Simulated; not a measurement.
System: interstitial H in zinc-blende AlP with all lengths changed by +1 % (charge state +1). Computed with PBE, PAW (plane waves to 420 eV).

Input file:

Input:
```yaml
crystal:
  lattice:
    - [11.12670619, 0.0, 0.0]
    - [0.0, 11.12670619, 0.0]
    - [0.0, 0.0, 11.12670619]
  atoms:
    - { symbol: Al, position: [-0.0240101, -0.0256212, 0.027404] }
    - { symbol: Al, position: [-0.0013857, -0.0009268, 0.5001282] }
    - { symbol: Al, position: [-0.0017276, 0.4996355, 0.0010019] }
    - { symbol: Al, position: [-0.0023836, 0.5006908, 0.4990886] }
    - { symbol: Al, position: [0.498959, -0.0012163, 0.0005553] }
    - { symbol: Al, position: [0.5010338, -0.0014073, 0.4975638] }
    - { symbol: Al, position: [0.5005705, 0.5013753, 0.0009066] }
    - { symbol: Al, position: [0.4994441, 0.500494, 0.4992159] }
    - { symbol: P, position: [0.1237409, 0.125046, 0.3751984] }
    - { symbol: P, position: [0.1386518, 0.1390523, 0.8590414] }
    - { symbol: P, position: [0.1253084, 0.6239517, 0.3756891] }
    - { symbol: P, position: [0.1236906, 0.6245327, 0.8749269] }
    - { symbol: P, position: [0.6244237, 0.1261817, 0.374954] }
    - { symbol: P, position: [0.6240584, 0.1244857, 0.8754015] }
    - { symbol: P, position: [0.62399, 0.6251841, 0.3749998] }
    - { symbol: P, position: [0.6236204, 0.6249154, 0.8735746] }
    - { symbol: Al, position: [0.0010247, 0.2508118, 0.251372] }
    - { symbol: Al, position: [0.0011216, 0.2519055, 0.7481897] }
    - { symbol: Al, position: [-0.002698, 0.7467941, 0.2533631] }
    - { symbol: Al, position: [0.001308, 0.7494227, 0.7497004] }
    - { symbol: Al, position: [0.4989706, 0.2500198, 0.2492713] }
    - { symbol: Al, position: [0.5015005, 0.2508805, 0.7487711] }
    - { symbol: Al, position: [0.4992873, 0.7499942, 0.2496684] }
    - { symbol: Al, position: [0.4993034, 0.7507874, 0.7489346] }
    - { symbol: P, position: [0.1245945, 0.3748062, 0.1248137] }
    - { symbol: P, position: [0.1252121, 0.3775622, 0.622116] }
    - { symbol: P, position: [0.1268562, 0.8688333, 0.1311206] }
    - { symbol: P, position: [0.1247758, 0.8746523, 0.624452] }
    - { symbol: P, position: [0.6245983, 0.3744163, 0.1249387] }
    - { symbol: P, position: [0.6251663, 0.3765492, 0.6244525] }
    - { symbol: P, position: [0.6238398, 0.8742171, 0.1251296] }
    - { symbol: P, position: [0.6249626, 0.8749903, 0.6250839] }
    - { symbol: Al, position: [0.2498171, 0.0023039, 0.2514238] }
    - { symbol: Al, position: [0.2533156, 0.0010472, 0.7455568] }
    - { symbol: Al, position: [0.2493384, 0.5001867, 0.2488698] }
    - { symbol: Al, position: [0.2499651, 0.5014991, 0.7487697] }
    - { symbol: Al, position: [0.7471571, -0.0015234, 0.2520283] }
    - { symbol: Al, position: [0.7482398, 0.0019111, 0.7498577] }
    - { symbol: Al, position: [0.7483362, 0.4991421, 0.2508023] }
    - { symbol: Al, position: [0.7499328, 0.4999986, 0.7506807] }
    - { symbol: P, position: [0.3742947, 0.1250438, 0.1245986] }
    - { symbol: P, position: [0.3781471, 0.1266714, 0.6207522] }
    - { symbol: P, position: [0.3740729, 0.6256766, 0.1245739] }
    - { symbol: P, position: [0.3751258, 0.6254962, 0.6240609] }
    - { symbol: P, position: [0.8696474, 0.1268229, 0.1304669] }
    - { symbol: P, position: [0.8745912, 0.1248726, 0.6255447] }
    - { symbol: P, position: [0.8729543, 0.6235642, 0.1261223] }
    - { symbol: P, position: [0.8744872, 0.6253635, 0.6260234] }
    - { symbol: Al, position: [0.252801, 0.2533588, -0.0013732] }
    - { symbol: Al, position: [0.250193, 0.2514946, 0.4979464] }
    - { symbol: Al, position: [0.2493409, 0.7486477, -0.0025515] }
    - { symbol: Al, position: [0.2497426, 0.7497021, 0.4995902] }
    - { symbol: Al, position: [0.7483893, 0.2497593, -0.0016267] }
    - { symbol: Al, position: [0.7495117, 0.2498455, 0.501185] }
    - { symbol: Al, position: [0.7471337, 0.7470197, 0.0013327] }
    - { symbol: Al, position: [0.7492148, 0.7490853, 0.5006099] }
    - { symbol: P, position: [0.3749948, 0.3762135, 0.3735109] }
    - { symbol: P, position: [0.3777372, 0.3781293, 0.8731209] }
    - { symbol: P, position: [0.37386, 0.8746615, 0.3740716] }
    - { symbol: P, position: [0.3742835, 0.8747187, 0.8743521] }
    - { symbol: P, position: [0.8735335, 0.3742219, 0.3749171] }
    - { symbol: P, position: [0.8744574, 0.3744318, 0.8751789] }
    - { symbol: P, position: [0.873203, 0.8741201, 0.3761463] }
    - { symbol: P, position: [0.8695274, 0.8696342, 0.8733229] }
    - { symbol: H, position: [0.0712924, 0.0643379, -0.0656588] }
  symmetry: { detect: false }
basis:
  ecutwfc: 420
  ecutrho_ratio: 4
  xc_grid: 2
kpoints:
  mp_grid: { grid: [2, 2, 2], shift: [0.5, 0.5, 0.5] }
hamiltonian:
  xc: pbe
  dispersion: none
  pseudopotentials: { kind: paw }
total_charge: 1
scf:
  occupations: { method: fermi_dirac, width: 0.01 }
  n_extra_bands: 14
  lower_state_search: "off"
relax:
  f_tol: 0.025
  max_steps: 70
  adjacent_minimum: "off"
  escape_saddle: false
output:
  forces: true
```

What the program printed (shortened: later set-up and iteration lines, positions, band rows, forces cut):

```
Relaxation: its limit of steps is 70 (relax.max_steps)
WARN dft: RAYON_NUM_THREADS=4 ignored (pool sized by the plan → 4); use --threads N
Pseudopotentials: kind: paw
Pseudopotential: Al, paw, valence charge 3
Pseudopotential: P, paw, valence charge 5
Pseudopotential: H, paw, valence charge 1
Functional definition: PBE
Crystal: 65 atoms, lattice volume = 1377.526 Å³
Basis set: ecut = 420 eV, 26961 PW (Γ), exchange–correlation on 150×150×150 points (8 copies of the dense FFT grid, shifted against one another)
Bands: 142, of which v1, the nominal top of the filled ones, is band 128 counted from 1 (127 counted from 0)
Symmetry: 1 space group operations
k-points: 4 of 8 (time reversal used)
Initial density: superposition of atomic densities (neutral atoms scaled as one to the charged cell's electrons …
Initial wavefunctions: pseudopotential atomic-orbital guess
Eigensolver: davidson
Functional: x = pbe(κ = 0.804, μ = 0.2195149727645171), c = pbe(β = 0.06672455060314922)
SCF iter   1: F=—  HF=-41441.944194 eV  |F-HF|=—  |Δ(HF+E_count)|=         —  Δρ=1.24e-3  dr2=7.81e-2  ethr=1.77e-3  ⟨swp⟩=11.0  Hψ=3567  notcnv=0
all-band conjugate gradients solve this SCF's bands
preconditioner: auto → Resta (q_TF=auto, 2.061 Å⁻¹)
SCF iter   2: F=—  HF=-41441.928483 eV  |F-HF|=—  |Δ(HF+E_count)|=   1.57e-2  Δρ=7.18e-4  dr2=1.85e-2  ethr=3.05e-5  ⟨swp⟩=4.0  Hψ=1115  notcnv=0  defer=40
SCF iter   3: F=—  HF=-41441.926531 eV  |F-HF|=—  |Δ(HF+E_count)|=   1.95e-3  Δρ=1.84e-4  dr2=1.06e-3  ethr=7.23e-6  ⟨swp⟩=4.0  Hψ=1088  notcnv=0  defer=40
SCF iter   4: F=—  HF=-41441.926016 eV  |F-HF|=—  |Δ(HF+E_count)|=   5.15e-4  Δρ=4.63e-5  dr2=6.87e-5  ethr=4.14e-7  ⟨swp⟩=2.0  Hψ=1070  notcnv=0  defer=40
iter 5 did not close the SCF: its close was put off for the readings that it lacked (scf_convergence_deferred on its scf_iter line)
SCF iter   5: F=-41441.926040 eV  HF=-41441.926040 eV  |F-HF|=1.63e-7  |Δ(HF+E_count)|=   2.36e-5  Δρ=1.68e-5  dr2=8.42e-6  ethr=2.68e-8  ⟨swp⟩=2.0  Hψ=1050  notcnv=0  defer=40
SCF iter   6: F=-41441.926043 eV  HF=-41441.926043 eV  |F-HF|=8.02e-8  |Δ(HF+E_count)|=   3.32e-6  Δρ=4.22e-6  dr2=5.18e-7  ethr=3.29e-9  ⟨swp⟩=3.0  Hψ=2186  notcnv=0
SCF 1 converged in 6 iterations: F = -41441.926043 eV  dr2 = 5.18e-7
relax step   1: F+E_penalty+E_count = -41441.92604306 eV  Δ(F+E_penalty+E_count) = +0.000e0 eV  Δτ_max = 0.0000 Å  (6 SCF iters, dr2 threshold 1.56e-5 eV, accepted)
density extrapolation: transplant  |δρ|_rms = 3.642e-2 e/Å³  SAD shift = 5.513e-3 e/Å³
SCF 2 converged in 5 iterations: F = -41442.131988 eV  dr2 = 3.10e-6
relax step   2: F+E_penalty+E_count = -41442.13198803 eV  Δ(F+E_penalty+E_count) = -2.059e-1 eV  Δτ_max = 0.0965 Å  (5 SCF iters, dr2 threshold 3.82e-5 eV, accepted)
density extrapolation: transplant  |δρ|_rms = 3.636e-2 e/Å³  SAD shift = 1.735e-3 e/Å³
SCF 3 converged in 5 iterations: F = -41442.146942 eV  dr2 = 2.42e-6
relax step   3: F+E_penalty+E_count = -41442.14694177 eV  Δ(F+E_penalty+E_count) = -1.495e-2 eV  Δτ_max = 0.0371 Å  (5 SCF iters, dr2 threshold 3.28e-6 eV, accepted)
density extrapolation: transplant  |δρ|_rms = 3.634e-2 e/Å³  SAD shift = 2.959e-4 e/Å³
SCF 4 converged in 5 iterations: F = -41442.147546 eV  dr2 = 1.83e-8
relax step   4: F+E_penalty+E_count = -41442.14754629 eV  Δ(F+E_penalty+E_count) = -6.045e-4 eV  Δτ_max = 0.0067 Å  (5 SCF iters, accepted)
SCF converged after 5 iterations
Stability not checked (too_few_readings)
Free energy (F): -41442.147546 eV
Harris-Foulkes:  -41442.147546 eV  (|F-HF|=9.26e-9)
Internal energy: -41442.147546 eV  (E = F + TS)
E sigma→0 (E₀):  -41442.147546 eV
Fermi energy:    5.351396 eV
--- Per-component energies (eV) ---
  E_band       = 46.630811
  E_kinetic    = 2957.375326
  E_local      = -2790.327530  (includes V_loc(G=0)·N_el)
  E_nonlocal   = 1414.506347
  E_hartree    = 840.409010
  E_xc         = -3229.522515
  E_vxc        = -2856.270784  (∫ρ·V_xc dr)
  E_paw        = -33175.822937  (= ΣΔE_a)
  E_vpaw       = -359.469366  (= ΣTr[D̂ρ^β])
  E_aug_tail   = -0.001236  (compensation charges beyond the density's cutoff)
  E_ewald      = -7458.764011
  E_smearing   = -0.000000  (= −TS)
  E_closure    = -0.000000  (closes the sum)
  E_deformation_potential = 11.469695  (in the stress; not in F)
  Σ components = -41442.147546   (vs F -41442.147546, Δ=0.00e0)
  [band-id]    e_kinetic+e_local+e_nonlocal+2·e_hartree+e_vxc+e_vpaw+e_augmentation_tail = 46.630777   (vs E_band 46.630811, Δ=-3.38e-5)
--- Band table ---
  band table: none
--- Relaxed structure (4 steps of the walk, 4 accepted, 0 SCFs on fresh bases) ---
```
